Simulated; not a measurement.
**Unnamed-code run on ZrNbCN (R3m, 4 atoms in the cell): self-consistent single point**

Computed with LDA (PW92), PAW files made with PBE (plane waves; the unnamed code).

The input file:

Unnamed-code input:
```yaml
crystal:
  lattice:
    - [1.602712, 0.925326, 5.265293]
    - [-1.602712, 0.925326, 5.265293]
    - [0.000000, -1.850652, 5.265293]
  atoms:
    - { symbol: Zr, position: [0.252350, 0.252350, 0.252350] }
    - { symbol: Nb, position: [0.746777, 0.746777, 0.746777] }
    - { symbol: C, position: [0.003280, 0.003280, 0.003280] }
    - { symbol: N, position: [0.497593, 0.497593, 0.497593] }
kpoints:
  mp_grid: { grid: [11, 11, 11] }
hamiltonian:
  xc: lda
  pseudopotentials: { paw: { folder: ./paw }, kind: paw }
scf:
  occupations: { method: fermi_dirac, width: 0.1 }
output:
  forces: true
  eigenvalues: true
  stress: true
```

The program printed (abridged):

```
WARN basis.ecutwfc = 420 eV, the default
WARN dft: RAYON_NUM_THREADS=1 ignored (pool sized by the plan → 1); use --threads N
basis.fft_grid_basis auto: the FFT boxes are laid along the combinations [[1, 0, -1], [0, 1, -1], [0, 0, 1]] of the cell's own vectors, 3.205, 3.205 and 5.581 …
Pseudopotentials: kind: paw
Pseudopotential: Zr, paw, valence charge 12
Pseudopotential: Nb, paw, valence charge 13
Pseudopotential: C, paw, valence charge 4
Pseudopotential: N, paw, valence charge 5
Crystal: 4 atoms, lattice volume = 46.852 Å³
Basis set: ecut = 420 eV, 923 PW (Γ), FFT grids on a1−a3, a2−a3, a3
Bands: 21, of which v1, the nominal top of the filled ones, is band 17 counted from 1 (16 counted from 0)
Symmetry: 6 space group operations
Space group: R3m (ITA 160), of the structure as read, at distance tolerance 3.6e-5 Å
k-points: 146 of 1331 (time reversal used)
PAW frozen core: Zr, regenerated for the run's functional, and the local potential with it
PAW frozen core: Nb, regenerated for the run's functional, and the local potential with it
PAW frozen core: C, regenerated for the run's functional, and the local potential with it
PAW frozen core: N, regenerated for the run's functional, and the local potential with it
Initial density: superposition of atomic densities (chi_scale 0.1, normalization cell, long waves kept (reshape's long-wave potential 0.05 eV rms))
Initial wavefunctions: pseudopotential atomic-orbital guess
Eigensolver: davidson
Functional: x = slater, c = lda
SCF iter   1: F=—  HF=-9146.836853 eV  |F-HF|=—  |Δ(HF+E_count)|=         —  Δρ=1.40e-1  dr2=2.45e1  ethr=3.10e-3  ⟨swp⟩=5.0  Hψ=13334  notcnv=0
all-band conjugate gradients solve this SCF's bands
preconditioner: auto → Kerker (q_TF=auto, 2.586 Å⁻¹)
SCF iter   2: F=—  HF=-9142.579119 eV  |F-HF|=—  |Δ(HF+E_count)|=    4.26e0  Δρ=4.92e-2  dr2=3.58e0  ethr=3.10e-3  ⟨swp⟩=3.0  Hψ=7477  notcnv=0
SCF iter   3: F=—  HF=-9141.998166 eV  |F-HF|=—  |Δ(HF+E_count)|=   5.81e-1  Δρ=2.06e-2  dr2=3.73e-1  ethr=3.10e-3  ⟨swp⟩=2.8  Hψ=5535  notcnv=0
SCF iter   4: F=—  HF=-9141.909962 eV  |F-HF|=—  |Δ(HF+E_count)|=   8.82e-2  Δρ=7.80e-3  dr2=1.06e-1  ethr=1.10e-3  ⟨swp⟩=3.0  Hψ=6105  notcnv=0
SCF iter   5: F=—  HF=-9141.889931 eV  |F-HF|=—  |Δ(HF+E_count)|=   2.00e-2  Δρ=2.43e-3  dr2=6.16e-3  ethr=3.12e-4  ⟨swp⟩=2.0  Hψ=4176  notcnv=0
SCF iter   6: F=—  HF=-9141.888680 eV  |F-HF|=—  |Δ(HF+E_count)|=   1.25e-3  Δρ=1.30e-3  dr2=1.56e-3  ethr=1.81e-5  ⟨swp⟩=2.0  Hψ=4660  notcnv=0
SCF iter   7: F=—  HF=-9141.888446 eV  |F-HF|=—  |Δ(HF+E_count)|=   2.34e-4  Δρ=4.80e-4  dr2=1.18e-4  ethr=4.60e-6  ⟨swp⟩=2.0  Hψ=4357  notcnv=0
SCF iter   8: F=—  HF=-9141.888422 eV  |F-HF|=—  |Δ(HF+E_count)|=   2.38e-5  Δρ=9.00e-5  dr2=6.94e-6  ethr=3.48e-7  ⟨swp⟩=2.0  Hψ=4415  notcnv=0
SCF iter   9: F=—  HF=-9141.888421 eV  |F-HF|=—  |Δ(HF+E_count)|=   1.32e-6  Δρ=1.69e-5  dr2=1.52e-7  ethr=2.04e-8  ⟨swp⟩=2.1  Hψ=3934  notcnv=0
SCF iter  10: F=-9141.888421 eV  HF=-9141.888421 eV  |F-HF|=5.33e-9  |Δ(HF+E_count)|=   3.86e-8  Δρ=3.73e-6  dr2=8.28e-9  ethr=2.94e-10  ⟨swp⟩=5.5  Hψ=13427  notcnv=0
SCF 1 converged in 10 iterations: F = -9141.888421 eV  dr2 = 8.28e-9
SCF converged after 10 iterations
Free energy (F): -9141.888421 eV
Harris-Foulkes:  -9141.888421 eV  (|F-HF|=5.33e-9)
Internal energy: -9141.843623 eV  (E = F + TS)
E sigma→0 (E₀):  -9141.866022 eV
Entropy (-TS):   -0.044798 eV (-11.199 meV/atom)
Fermi energy:    17.538071 eV
--- Per-component energies (eV) ---
  E_band       = -73.379505
  E_kinetic    = 906.451262
  E_local      = -1267.532472  (includes V_loc(G=0)·N_el)
  E_nonlocal   = 234.853388
  E_hartree    = 408.989059
  E_xc         = -426.862248
  E_vxc        = -519.515536  (∫ρ·V_xc dr)
  E_paw        = -6042.077778  (= ΣΔE_a)
  E_vpaw       = -245.616057  (= ΣTr[D̂ρ^β])
  E_aug_tail   = 0.000834  (compensation charges beyond the density's cutoff)
  E_ewald      = -2956.604639
  E_core_change = 0.938970  (= ΣΔE_core)
  E_smearing   = -0.044798  (= −TS)
  E_closure    = 0.000000  (closes the sum)
  Σ components = -9141.888421   (vs F -9141.888421, Δ=0.00e0)
--- Forces (eV/Å), atoms counted from 1 ---
  atom   1  Zr     0.00000000    -0.00000000    -0.20967028
  atom   2  Nb    -0.00000000     0.00000000     0.25070085
  atom   3  C     -0.00000000     0.00000000     0.02733586
  atom   4  N      0.00000000    -0.00000000    -0.06833935
  max |Σ_I F_I| component: 2.71e-5 eV/Å
--- Stress (GPa, compression-positive) ---
      -10.004285       0.000000      -0.000000
        0.000000     -10.004285      -0.000000
       -0.000000      -0.000000     -10.337956
  P = ⅓ Tr σ = -10.1155 GPa (-101.155 kbar)
  The stress holds the Pulay correction. Without it, at fixed plane waves, as pw.x and ABINIT print it: P = -10.3510 GPa
--- Band table (eV; the first three rows and the last of 146) ---
  k-point 0: bands = ["-38.1179", "-31.3537", "-14.3604", "-14.0175", "-14.0175", "-9.6705", "-9.1094", "-9.1094", "2.1859", "6.9305", "10.1627", "12.2983", "12.2983", "16.0134", "16.1537", "16.1537", "16.7690", "16.7690", "16.8378", "18.6501", "18.6501"]
  k-point 1: bands = ["-38.1131", "-31.3453", "-14.3486", "-14.0646", "-14.0278", "-9.6594", "-9.1886", "-9.1257", "2.2852", "6.8420", "10.3786", "12.3879", "12.4432", "15.0436", "15.5407", "15.6134", "16.7074", "17.3352", "17.4070", "18.9259", "19.4480"]
  k-point 2: bands = ["-38.1001", "-31.3226", "-14.3170", "-14.1891", "-14.0553", "-9.6295", "-9.3950", "-9.1693", "2.5186", "6.7164", "10.8956", "12.6129", "12.6637", "13.6450", "14.7448", "14.9750", "16.5720", "18.0921", "18.2616", "19.3627", "19.5851"]
  k-point 145: bands = ["-38.1129", "-31.3464", "-14.3174", "-14.0656", "-14.0277", "-9.7277", "-9.1868", "-9.1263", "2.5857", "6.2459", "12.2739", "12.3521", "12.9704", "13.4044", "14.1421", "14.2797", "17.0560", "17.6564", "18.2348", "19.2574", "19.3684"]
```

The run converged in 10 iterations.

The starting cell comes from a database of computed structures (which also holds hypothetical and non-ambient phases and stackings), without a prior relaxation at this level. Its lattice was rescaled by a random factor within 2.5 % of one. Spin polarisation is off. With a pressure of about -10 GPa the cell is away from its equilibrium volume at this level. The unnamed code's pressure includes its estimate of the finite-basis (Pulay) stress.
